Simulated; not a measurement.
Take HfN in the rock salt structure (space group Fm-3m, No. 225; a = 4.548 Å; relaxed with 0.1 eV smearing) as the base. Axes: x, y, z lie along the cube axes.

All numbers come from plane-wave PAW DFT at the PBE level (unnamed code 420 eV), no spin-orbit coupling, earlier PAW set.

The change: uniaxial strain ε_zz = −1.02 %, all other strain components held at zero; the atoms relax in the strained cell.

Problem. What happens to the stress?

Solution. The stress (xx, yy, zz, yz, xz, xy; compression positive) is (1.1, 1.1, 6.2, 0.0, 0.0, 0.0) GPa.

Problem. How does this affect the energy relative to the base?

Solution. The energy increases by 2.3 meV/atom.

Stability against distortions was not tested. All final runs are without spin polarisation. An odd electron count without spin: HfN.
